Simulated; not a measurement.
Given:

```
HfS2
1.0
    3.63723     0.00000     0.00000
   -1.81862     3.14994     0.00000
    0.00000     0.00000     5.96640
Hf S
1 2
Direct
  0.00000   0.00000   0.00000
  0.66667   0.33333   0.75959
  0.33333   0.66667   0.24041
```

Calculation: r2SCAN+D4 with spin-orbit coupling, rigid bands (plane waves, PAW). How the cell was made: cell and atoms relaxed with r2SCAN+d4.

Problem. What conductivity effective mass do dilute electrons have at 300 K?

Solution. 0.48 (x), 0.48 (y), 2.6 (z) mₑ.

Problem. Predict the hole conductivity mass (n e² τ/σ) at 300 K, by direction if it differs.

Solution. 2.5 (x), 2.5 (y), 0.39 (z) mₑ.

Problem. And the band gap?

Solution. 1.43 eV at this level; semilocal functionals usually fall short of the measured gap.

Rigid bands, one relaxation time for all states, no polarons. Geometry: cell and atoms relaxed with r2SCAN+D4.

Computed structure with no diffraction record at hand here (it may be known, metastable or hypothetical): HfS2 (P-3m1).
